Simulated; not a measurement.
Starting geometry of a relaxation of a model of amorphous Hf₁₈O₄₁Nb₂, as a machine-learned potential (CHGNet) left it. It is a model cell: composition and starting density were chosen by hand, and all elements were melted together.

```
Hf18Nb2O41
1.0
    9.25613     0.00000     0.00000
    0.00000     9.25613     0.00000
    0.00000     0.00000     9.25613
Hf O Nb
18 41 2
Cartesian
  1.42225   8.30633   6.86482
  6.82866   3.98875   0.77304
  4.04885   5.56083   1.82977
  6.65831   7.53230   2.84477
  3.34595   9.22834   1.17666
  7.26504   2.25193   6.38585
  0.06631   8.31873   1.25798
  1.80888   5.93120   8.90183
  0.24392   5.18277   2.48933
  5.99321   4.58198   4.18188
  6.79686   0.80935   9.23878
  3.24893   2.50307   7.57580
  4.77204   9.09026   6.84372
  1.25576   1.49563   4.34336
  1.17385   4.54216   5.82812
  0.84972   2.25689   1.22708
  5.38299   1.25444   3.28445
  3.17945   7.56302   4.30507
  7.04895   6.38619   4.84815
  4.92288   1.96803   6.78109
  1.58287   8.75059   4.86851
  0.83583   3.11942   3.16124
  3.31140   1.23576   2.77664
  2.73116   0.57175   7.11173
  7.57913   4.52223   2.87962
  7.16910   2.70177   8.37552
  4.68024   3.90699   2.85005
  1.66233   8.14747   9.02949
  8.70951   7.13257   2.87896
  2.53040   1.88753   0.19841
  8.98028   1.64310   5.57439
  7.35297   8.33134   0.97137
  6.29314   2.60794   4.61769
  6.76614   0.45150   7.19175
  6.00113   5.87686   1.40231
  8.61240   8.06548   6.72934
  0.69712   6.16867   7.11057
  5.06059   8.75287   2.11392
  3.18862   7.26331   6.42926
  8.89322   3.81120   0.85136
  6.30791   2.07739   1.55161
  1.61459   5.66612   4.26615
  4.81799   4.05685   9.04331
  2.15099   4.78587   1.33613
  0.16915   6.30041   0.72358
  0.81535   0.56726   2.45168
  4.74667   0.22381   8.92470
  5.87642   7.26213   7.12331
  8.42086   4.35444   6.02322
  6.94881   5.37284   8.15880
  4.46769   9.06877   4.81309
  3.77466   6.46626   9.11558
  2.22351   2.78875   5.65840
  2.45350   4.44036   7.57135
  8.90360   0.92888   0.22951
  4.99905   4.72892   6.07694
  2.74840   7.46166   2.26503
  6.91630   0.02167   3.69512
  4.77152   6.38177   3.65114
  4.98068   5.55646   7.75544
  7.76595   6.40853   6.60416
```

Computed with PBE, scalar-relativistic without spin-orbit coupling (plane waves to 420 eV, PAW). Sampling: the zone centre alone; Fermi-Dirac width 0.02 eV; no spin polarisation. The cell may change its volume and shape.

Bonds are counted up to Hf-Hf 3.34 Å, Hf-O 2.84 Å, Hf-Nb 3.23 Å, O-O 1.58 Å, O-Nb 2.53 Å, Nb-Nb 3.12 Å. Two cations that share two anions don't count as bonded, nor two that share one unless they lie closer than Hf-Hf 3.25 Å, Hf-Nb 3.15 Å, Nb-Nb 3.04 Å.

Problem. What does the relaxation do?

Solution. The energy falls by 27 meV/atom in 20 steps, and the largest force component goes from 0.66 to 0.029 eV/Å. Self-consistency was reached. The volume changes by -3.2 %, to 767.8 Å³ (the energy change holds a step of up to some meV/atom where a fresh plane-wave basis is taken at the new cell). Stress components of up to 0.0 GPa stay. Mean coordination at one set of cut-offs (metal atoms count anions alone where O, N, F or Cl are present): Hf 6.22 to 6.61, O 3.00 to 3.20, Nb 5.50 to 6.00.

Problem. How do the atoms move (Å, apart from the cell's own change and a common shift)?

Solution. 
| atom | dx | dy | dz |
|---|---|---|---|
| O54 | -0.59 | -0.39 | 0.08 |
| O31 | 0.31 | 0.46 | 0.16 |
| O36 | 0.05 | 0.00 | 0.50 |
| O53 | 0.41 | 0.15 | -0.23 |
| Hf14 | 0.44 | -0.03 | -0.11 |
| O25 | -0.20 | 0.40 | -0.02 |
| Hf15 | -0.18 | -0.39 | -0.12 |
| O46 | 0.34 | -0.03 | -0.24 |
| O35 | -0.21 | 0.03 | -0.34 |
| Nb60 | 0.22 | 0.11 | 0.31 |
| O49 | -0.30 | 0.08 | -0.13 |
| O56 | -0.05 | 0.03 | 0.27 |
| O40 | -0.16 | -0.05 | 0.22 |
| Hf2 | -0.18 | -0.10 | 0.16 |
| O44 | -0.16 | -0.16 | -0.09 |
| Hf8 | -0.12 | -0.12 | -0.17 |
| Hf18 | -0.19 | -0.14 | 0.00 |
| O37 | -0.03 | -0.08 | -0.21 |
| O27 | 0.16 | 0.02 | -0.16 |
| O43 | -0.09 | -0.19 | -0.08 |
| Hf12 | 0.17 | 0.14 | -0.02 |
| O23 | 0.12 | 0.05 | 0.18 |
| Hf10 | -0.07 | 0.07 | 0.18 |
| O50 | 0.19 | 0.02 | 0.05 |
| Hf17 | 0.09 | -0.13 | 0.11 |
| O52 | -0.12 | -0.14 | -0.04 |
| O19 | -0.01 | 0.16 | 0.10 |
| O24 | 0.01 | 0.16 | -0.08 |
| Hf16 | 0.09 | 0.15 | -0.03 |
| O20 | 0.13 | -0.03 | -0.11 |
| O29 | 0.05 | 0.16 | -0.05 |
| O57 | -0.10 | -0.14 | -0.02 |
| Hf9 | -0.06 | 0.16 | -0.01 |
| Hf3 | -0.13 | -0.11 | 0.00 |
| O34 | 0.09 | 0.00 | -0.12 |
| O58 | 0.08 | -0.03 | 0.12 |
| Hf7 | 0.00 | 0.02 | -0.14 |
| O39 | -0.11 | 0.09 | 0.04 |
| O22 | 0.02 | -0.10 | 0.10 |
| O41 | 0.02 | -0.13 | 0.05 |
| O30 | 0.13 | 0.00 | 0.02 |
| O48 | 0.00 | 0.03 | 0.12 |
| O33 | 0.06 | 0.10 | -0.05 |
| Hf1 | 0.01 | 0.11 | 0.05 |
| O28 | 0.11 | 0.03 | -0.01 |
| O45 | -0.04 | -0.03 | -0.10 |
| O21 | -0.10 | -0.02 | -0.04 |
| O42 | -0.07 | -0.07 | -0.04 |
| Nb61 | 0.08 | 0.00 | 0.07 |
| Hf11 | 0.07 | -0.06 | -0.06 |
| O51 | -0.06 | -0.08 | -0.03 |
| O55 | 0.06 | 0.05 | -0.06 |
| Hf6 | 0.04 | 0.08 | -0.01 |
| O38 | -0.04 | -0.08 | 0.01 |
| O59 | -0.06 | -0.05 | 0.02 |
| O32 | -0.04 | -0.02 | -0.03 |
| Hf5 | -0.05 | 0.02 | 0.02 |
| O26 | -0.01 | 0.03 | 0.04 |
| O47 | -0.02 | -0.03 | -0.02 |
| Hf13 | 0.02 | 0.00 | -0.04 |
| Hf4 | 0.00 | 0.00 | 0.00 |
